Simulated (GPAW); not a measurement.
Convergence series on CrTe₂ (P-3m1, 3 atoms in the cell)

```yaml
crystal:
  lattice:
    - [3.81227, 0.00000, 0.00000]
    - [-1.90613, 3.30152, 0.00000]
    - [0.00000, 0.00000, 6.11772]
  atoms:
    - { symbol: Cr, position: [0.00000, 0.00000, 0.50000], spin: 3.0 }
    - { symbol: Te, position: [0.33333, 0.66667, 0.25212] }
    - { symbol: Te, position: [0.66667, 0.33333, 0.74788] }
```
(The spins are starting values, not results.)

Method: LDA (Perdew-Wang 92), GPAW PAW datasets LDA (gpaw-data 1.0.1) (plane waves; GPAW 25.7.0).

The starting cell comes from a database of computed structures (which also holds hypothetical and non-ambient phases and stackings), without a prior relaxation at this level. Its lattice was rescaled by a random factor within 2.5 % of one. With one magnetic atom in the cell only a parallel order is possible. In the base run, with a pressure of about -5 GPa the cell is away from its equilibrium volume at this level. Without a gap this mesh is coarse (it stands for a supercell whose shortest vector is 18 Å).

Held fixed: spinpol = true; mode = pw; xc = LDA; kpts = 6 6 3; mesh shift (steps) = 0 0 0; occupations.name = methfessel-paxton; occupations.width = 0.05 eV; occupations.order = 1; nbands = -9; convergence.density = 1e-05 e/electron; convergence.energy = 1e-05 eV/electron; symmetry.symmorphic = false; symmetry.tolerance = 0.0005; maxiter = 120.

One setting was refined from run 1 to run 12; energies are per atom, relative to the last run.

| run | ΔF (meV/atom) | pressure (GPa) | largest force (eV/Å) | size of the net moment (μB/atom) | plane waves | iterations |
|---|---|---|---|---|---|---|
| 1 | 56.1 | -5.41 | 0.171 | 0.78 | 1106 | 32 |
| 2 | 20.3 | -4.95 | 0.154 | 0.78 | 1545 | 39 |
| 3 | 12.6 | -4.63 | 0.158 | 0.78 | 2027 | 30 |
| 4 | 9.6 | -4.69 | 0.158 | 0.78 | 2551 | 33 |
| 5 | 5.2 | -4.70 | 0.156 | 0.78 | 3114 | 30 |
| 6 | 2.0 | -4.65 | 0.155 | 0.78 | 3718 | 27 |
| 7 | 0.56 | -4.59 | 0.155 | 0.78 | 4389 | 34 |
| 8 | 0.05 | -4.57 | 0.155 | 0.78 | 5349 | 35 |
| 9 | 0.00 | -4.56 | 0.155 | 0.78 | 6460 | 37 |
| 10 | 0.00 | -4.56 | 0.156 | 0.78 | 7977 | 31 |
| 11 | 0.00 | -4.56 | 0.156 | 0.78 | 10110 | 29 |
| 12 | 0.00 | -4.56 | 0.156 | 0.78 | 12282 | 34 |

Question: Judging by the plane-wave counts in the table, which keyword was swept, and over roughly which values?

Answer: ecut, the plane-wave cutoff: in a fixed cell the number of plane waves grows as its power 3/2. The values were 340 eV, 425 eV, 510 eV, 595 eV, 680 eV, 765 eV, 850 eV, 975 eV, 1105 eV, 1275 eV, 1490 eV, 1700 eV.
